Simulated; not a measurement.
Base system: BaTiO$_{3}$ in the cubic perovskite structure (space group Pm-3m, No. 221).

```
CELL_PARAMETERS angstrom
      4.01924     0.00000     0.00000
      0.00000     4.01924     0.00000
      0.00000     0.00000     4.01924
ATOMIC_POSITIONS crystal
  Ba 0.00000 0.00000 0.00000
  Ti 0.50000 0.50000 0.50000
  O  0.50000 0.00000 0.50000
  O  0.00000 0.50000 0.50000
  O  0.50000 0.50000 0.00000
```

Cartesian axes are those of the cell as printed.

Level of theory: PBE, no SOC.

Strains are applied to the cell and any free atomic positions relax; under biaxial strain the out-of-plane vector relaxes too.

One change was made to it. Results:

| quantity | base | after |
|---|---|---|
| electron mass | – | 0.73 mₑ out of plane, 0.57 mₑ in plane (at Γ) |
| shortest interatomic distance | 2.010 Å | 2.025 Å |
| energy relative to the base (free energy F) | 0 meV/atom | +6.4 meV/atom |

Q: Which change produced these results?
(A) biaxial strain +2.00 %, plane normal [111], relaxed out of plane
(B) biaxial strain +1.50 %, plane normal [111], relaxed out of plane
(C) biaxial strain +2.50 %, plane normal [111], relaxed out of plane

A: B, biaxial strain +1.50 %, plane normal [111], relaxed out of plane. For comparison, the energy relative to the base in the other runs: biaxial strain +2.50 %, plane normal [111], relaxed out of plane gives +17 meV/atom; biaxial strain +2.00 %, plane normal [111], relaxed out of plane gives +11 meV/atom.

The levels and masses belong to the bands next to the band gap. Masses are band curvatures over ±0.01 Å⁻¹ around the edge. Whether these cells are dynamically stable was not tested. The final runs are not spin-polarised. Many cubic perovskites are stable only at high temperature; tilts and polar distortions were not tested. This is not the structure that BaTiO3 has at room temperature and ambient pressure.
